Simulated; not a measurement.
**How far to go with shifted k-point meshes: O₂ (C2/m, 2 atoms in the cell)**

```xyz
2
Lattice="2.8657 -1.6707 0.0000 2.8657 1.6707 0.0000 -2.4065 0.0000 3.6653" Properties=species:S:1:pos:R:3 pbc="T T T"
O     -0.2285     0.0000     0.6202
O      3.5534     0.0000     3.0951
```

Computed with PBE (plane waves, PAW).

Base settings: basis.ecutwfc = 420 eV; kpoints.mp_grid.grid = 9 9 7; hamiltonian.xc = pbe; hamiltonian.pseudopotentials = {kind: paw} (the program's default PAW files); scf.occupations.method = fixed.

In this ladder: kpoints.mp_grid.shift = 0.5 0.5 0.5.

Only quantities that move along the ladder and can be compared are tabulated.

The count of work is k-points × plane waves × bands × iterations; it is no time. 

The starting cell comes from a database of computed structures (which also holds hypothetical and non-ambient phases and stackings), without a prior relaxation at this level. Its lattice was rescaled by up to half a per cent. One atom was moved a little off its site on purpose. In the base run, with a pressure of about -8 GPa the cell is away from its equilibrium volume at this level. In the base run, forces exceed 1 eV/Å. The program's pressure includes its estimate of the finite-basis (Pulay) stress.

| kpoints.mp_grid.grid | free energy less the last step's (meV/atom) | pressure (GPa) | largest difference of a force vector from the last step's (eV/Å) | count of work / last |
|---|---|---|---|---|
| 2 2 2 | -44.45 | -8.59 | 0.105 | 0.00090 |
| 3 3 2 | -5.97 | -7.90 | 0.017 | 0.0018 |
| 3 3 3 | -5.10 | -7.84 | 0.018 | 0.0030 |
| 5 5 4 | 0.54 | -7.73 | 0.014 | 0.0090 |
| 6 6 4 | -0.72 | -7.75 | 0.008 | 0.013 |
| 6 6 5 | 0.01 | -7.74 | 0.013 | 0.016 |
| 7 7 5 | 0.39 | -7.73 | 0.004 | 0.022 |
| 8 8 6 | 0.42 | -7.73 | 0.004 | 0.032 |
| 9 9 7 | 0.05 | -7.73 | 0.001 | 0.048 |
| 10 10 8 | 0.04 | -7.74 | 0.001 | 0.066 |
| 11 11 9 | -0.11 | -7.74 | 0.003 | 0.090 |
| 13 13 10 | 0.12 | -7.73 | 0.001 | 0.18 |
| 14 14 11 | 0.02 | -7.74 | 0.001 | 0.17 |
| 15 15 12 | -0.03 | -7.74 | 0.001 | 0.22 |
| 17 17 13 | 0.05 | -7.74 | 0.001 | 0.30 |
| 19 19 14 | 0.00 | -7.74 | 0.000 | 0.40 |
| 21 21 16 | 0.03 | -7.74 | 0.002 | 0.55 |
| 23 23 18 | 0.00 | -7.74 | 0.000 | 0.74 |
| 26 26 19 | 0.00 | -7.74 | 0.000 | 1.0 |

Coarsest kpoints.mp_grid.grid that holds the forces within 0.01 eV/Å of the last step, with all finer ones: 7 7 5, at 0.022 of the last step's count of work; the step before is off by 0.013 eV/Å.

Coarsest kpoints.mp_grid.grid that holds the pressure within 0.1 GPa of the last step, with all finer ones: 5 5 4, at 0.0090 of the last step's count of work; the step before is off by 0.11 GPa.

Coarsest kpoints.mp_grid.grid that holds the free energy within 1 meV/atom of the last step, with all finer ones: 5 5 4, at 0.0090 of the last step's count of work; the step before is off by 5.1 meV/atom.

Left out of this page: 1 run of the series failed or unconverged.

Keys are those of the program.
